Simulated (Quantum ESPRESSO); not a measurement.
**Input and output of a self-consistent single point for ZnS (P6_3mc, 20 atoms in the cell) (Quantum ESPRESSO)**

Method: PBE, PSlibrary PAW (PBE) pseudopotentials (plane waves; Quantum ESPRESSO 7.5).

Input as run:

```fortran
&CONTROL
 calculation = 'scf',
 prefix = 'pwscf',
 outdir = './out',
 pseudo_dir = './',
 tprnfor = .true.,
 tstress = .true.,
/
&SYSTEM
 ibrav = 0,
 nat = 20,
 ntyp = 2,
 ecutwfc = 50,
 ecutrho = 300,
 occupations = 'smearing',
 smearing = 'fermi-dirac',
 degauss = 0.00147,
/
&ELECTRONS
 conv_thr = 1.0d-9,
 mixing_beta = 0.7,
/
ATOMIC_SPECIES
Zn    65.3800  Zn.pbe-dn-kjpaw_psl.1.0.0.UPF
S     32.0600  S.pbe-n-kjpaw_psl.1.0.0.UPF
ATOMIC_POSITIONS {crystal}
Zn    0.666666667    0.333333333    0.200000000
Zn    0.333333333    0.666666667    0.700000000
Zn    0.000000000    0.000000000    0.800000000
Zn    0.000000000    0.000000000    0.300000000
Zn    0.666666667    0.333333333    0.900000000
Zn    0.333333333    0.666666667    0.400000000
Zn    0.333333333    0.666666667    0.100100000
Zn    0.666666667    0.333333333    0.600100000
Zn    0.000000000    0.000000000    0.000100000
Zn    0.000000000    0.000000000    0.500100000
S     0.666666667    0.333333333    0.274900000
S     0.333333333    0.666666667    0.774900000
S     0.000000000    0.000000000    0.075000000
S     0.000000000    0.000000000    0.575000000
S     0.666666667    0.333333333    0.675000000
S     0.333333333    0.666666667    0.175000000
S     0.000000000    0.000000000    0.874900000
S     0.000000000    0.000000000    0.374900000
S     0.333333333    0.666666667    0.475100000
S     0.666666667    0.333333333    0.975100000
K_POINTS {automatic}
5 5 1  0 0 0
CELL_PARAMETERS {bohr}
   7.098382069     0.000000000     0.000000000
  -3.549191035     6.147379198     0.000000000
   0.000000000     0.000000000    58.062009034
```

Log, with long lists cut:

```
     file Zn.pbe-dn-kjpaw_psl.1.0.0.UPF: wavefunction(s)  4S 3D renormalized
     file S.pbe-n-kjpaw_psl.1.0.0.UPF: wavefunction(s)  3S 3P renormalized
     Message from routine setup:
     using ibrav=0 with symmetry is DISCOURAGED, use correct ibrav instead
     G-vector sticks info
     --------------------
     sticks:   dense  smooth     PW     G-vecs:    dense   smooth      PW
     Sum        1039     685    199               222627   120777   18951

     bravais-lattice index     =            0
     lattice parameter (alat)  =       7.0984  a.u.
     unit-cell volume          =    2533.6197 (a.u.)^3
     number of atoms/cell      =           20
     number of atomic types    =            2
     number of electrons       =       180.00
     number of Kohn-Sham states=          108
     kinetic-energy cutoff     =      50.0000  Ry
     charge density cutoff     =     300.0000  Ry
     scf convergence threshold =      1.0E-09
     mixing beta               =       0.7000
     number of iterations used =            8  plain     mixing
     Exchange-correlation= SLA  PW   PBX  PBC
                           (   1   4   3   4   0   0   0)

     crystal axes: (cart. coord. in units of alat)
               a(1) = (   1.000000   0.000000   0.000000 )
               a(2) = (  -0.500000   0.866025   0.000000 )
               a(3) = (   0.000000   0.000000   8.179612 )

     reciprocal axes: (cart. coord. in units 2 pi/alat)
               b(1) = (  1.000000  0.577350 -0.000000 )
               b(2) = (  0.000000  1.154701  0.000000 )
               b(3) = (  0.000000 -0.000000  0.122255 )

     ./Zn.pbe-dn-kjpaw_psl.1.0.0.UPF
     Pseudo is Projector augmented-wave + core cor, Zval = 12.0
     Shape of augmentation charge: PSQ
     Using radial grid of 1201 points,  6 beta functions with:
     Q(r) pseudized with 0 coefficients

     ./S.pbe-n-kjpaw_psl.1.0.0.UPF
   [... lines left out ...]
        15        S      tau(  15) = (   0.5000000   0.2886751   5.5212379  )
        16        S      tau(  16) = (  -0.0000000   0.5773503   1.4314320  )
        17        S      tau(  17) = (   0.0000000   0.0000000   7.1563423  )
        18        S      tau(  18) = (   0.0000000   0.0000000   3.0665364  )
        19        S      tau(  19) = (  -0.0000000   0.5773503   3.8861335  )
        20        S      tau(  20) = (   0.5000000   0.2886751   7.9759394  )

     number of k points=     5  Fermi-Dirac smearing, width (Ry)=  0.0015
                       cart. coord. in units 2pi/alat
        k(    1) = (   0.0000000   0.0000000   0.0000000), wk =   0.0800000
        k(    2) = (   0.0000000   0.2309401   0.0000000), wk =   0.4800000
        k(    3) = (   0.0000000   0.4618802   0.0000000), wk =   0.4800000
        k(    4) = (   0.2000000   0.3464102   0.0000000), wk =   0.4800000
        k(    5) = (   0.2000000   0.5773503   0.0000000), wk =   0.4800000

     Dense  grid:   222627 G-vectors     FFT dimensions: (  40,  40, 324)

     Smooth grid:   120777 G-vectors     FFT dimensions: (  32,  32, 270)

     Initial potential from superposition of free atoms

     starting charge     179.9640, renormalised to     180.0000
     Self-consistent Calculation

     iteration #  1     ecut=    50.00 Ry     beta= 0.70
     Davidson diagonalization with overlap
     ethr =  1.00E-02,  avg # of iterations =  4.2

     Threshold (ethr) on eigenvalues was too large:
     Diagonalizing with lowered threshold

     Davidson diagonalization with overlap
     ethr =  3.14E-04,  avg # of iterations =  4.0

     total energy              =   -3101.13258765 Ry
     estimated scf accuracy    <       0.55986094 Ry

     iteration #  2     ecut=    50.00 Ry     beta= 0.70
     Davidson diagonalization with overlap
     ethr =  3.11E-04,  avg # of iterations =  2.6

     total energy              =   -3101.26406593 Ry
     estimated scf accuracy    <       0.10241706 Ry

     iteration #  3     ecut=    50.00 Ry     beta= 0.70
     Davidson diagonalization with overlap
     ethr =  5.69E-05,  avg # of iterations =  9.2

     total energy              =   -3101.28236736 Ry
     estimated scf accuracy    <       0.00992753 Ry

   [... 9 blocks of this kind left out ...]

     iteration # 13     ecut=    50.00 Ry     beta= 0.70
     Davidson diagonalization with overlap
     ethr =  5.93E-13,  avg # of iterations =  6.0

     total energy              =   -3101.28601981 Ry
     estimated scf accuracy    <          1.0E-09 Ry

     iteration # 14     ecut=    50.00 Ry     beta= 0.70
     Davidson diagonalization with overlap
     ethr =  5.68E-13,  avg # of iterations =  2.0
     End of self-consistent calculation

          k = 0.0000 0.0000 0.0000 ( 14933 PWs)   bands (ev):

    -7.0295  -6.9513  -6.9427  -6.7223  -6.7153  -6.4109  -6.4030  -6.1286
    -6.1187  -6.0062  -0.0324  -0.0292  -0.0221  -0.0195  -0.0180  -0.0180
    -0.0116  -0.0112  -0.0112   0.0048   0.0048   0.0258   0.0258   0.0375
     0.0375   0.0474   0.0575   0.0631   0.0631   0.0752   0.0752   0.0911
     0.0911   0.1017   0.1017   0.1061   0.1061   0.2830   0.2909   0.5318
     0.5318   0.5320   0.5320   0.5423   0.5423   0.5435   0.5435   0.5514
     0.5514   0.5533   0.5533   0.5629   0.5629   0.5689   0.5689   0.5859
     0.5859   0.5889   0.5889   0.7331   0.8695   1.6606   1.6694   2.8469
     2.8545   4.2441   4.2580   5.5467   5.5467   5.6225   5.6225   5.6302
     5.6302   5.6523   5.6737   5.8390   5.8390   5.8470   5.8470   6.1304
     6.1304   6.1331   6.1331   6.3854   6.3854   6.3925   6.3925   6.4710
     6.4945   6.4945   8.8187   9.4079   9.4663   9.8177   9.8418   9.9462
    10.0211  10.0220  10.1118  10.1186  12.7067  12.7657  12.7777  12.7777
    12.8267  12.8846  12.8853  12.9856

          k = 0.0000 0.2309 0.0000 ( 15078 PWs)   bands (ev):

    -6.7494  -6.6795  -6.6709  -6.4755  -6.4681  -6.2026  -6.1949  -5.9612
    -5.9514  -5.8576  -0.0795  -0.0752  -0.0445  -0.0373  -0.0149   0.0190
     0.0235   0.0326   0.0348   0.0438   0.0553   0.0595   0.0595   0.0825
     0.0876   0.0922   0.0975   0.0989   0.1001   0.1220   0.1347   0.1472
     0.1485   0.1718   0.1728   0.1823   0.1901   0.3180   0.3244   0.4721
     0.4989   0.5091   0.5175   0.5188   0.5252   0.5319   0.5407   0.5473
     0.5510   0.5540   0.5705   0.5754   0.5770   0.5861   0.5888   0.5990
     0.6025   0.6248   0.6454   0.8293   1.2554   1.8654   1.8702   2.8248
     2.8359   3.6641   3.6974   3.9677   4.0962   4.1252   4.3602   4.3782
     4.5618   4.5884   4.7336   4.9614   5.0584   5.0662   5.1657   5.2298
     5.3343   5.3386   5.6989   5.7045   5.7542   5.8335   6.0236   6.0312
     6.1380   6.1614  10.0689  10.3339  10.4794  10.7778  10.8416  10.9778
    10.9956  11.1157  11.1334  11.2503  11.5835  11.6392  12.1492  12.1964
   [... lines left out ...]
     the Fermi energy is     8.1147 ev
!    total energy              =   -3101.28601981 Ry
   [... lines left out ...]
     atom    8 type  1   force =     0.00000000    0.00000000   -0.00027883
     atom    9 type  1   force =     0.00000000    0.00000000    0.00075394
     atom   10 type  1   force =     0.00000000    0.00000000    0.00075394
     atom   11 type  2   force =     0.00000000    0.00000000    0.00041436
     atom   12 type  2   force =     0.00000000    0.00000000    0.00041436
     atom   13 type  2   force =     0.00000000    0.00000000    0.00017552
     atom   14 type  2   force =     0.00000000    0.00000000    0.00017552
     atom   15 type  2   force =     0.00000000    0.00000000   -0.00029608
     atom   16 type  2   force =     0.00000000    0.00000000   -0.00029608
     atom   17 type  2   force =     0.00000000    0.00000000   -0.00067310
     atom   18 type  2   force =     0.00000000    0.00000000   -0.00067310
     atom   19 type  2   force =     0.00000000    0.00000000   -0.00099964
     atom   20 type  2   force =     0.00000000    0.00000000   -0.00099964

     Total force =     0.002622     Total SCF correction =     0.000029

          total   stress  (Ry/bohr**3)                   (kbar)     P=       49.80
   0.00034308   0.00000000  -0.00000000           50.47        0.00       -0.00
   0.00000000   0.00034308  -0.00000000            0.00       50.47       -0.00
  -0.00000000  -0.00000000   0.00032940           -0.00       -0.00       48.46

   JOB DONE.
```

The run converged in 14 iterations.

The starting cell comes from a database of computed structures (which also holds hypothetical and non-ambient phases and stackings), without a prior relaxation at this level. Its lattice was rescaled by a random factor within 2.5 % of one. With a pressure of about 5 GPa the cell is away from its equilibrium volume at this level.

Cost on one core of a shared machine: roughly 10 min.
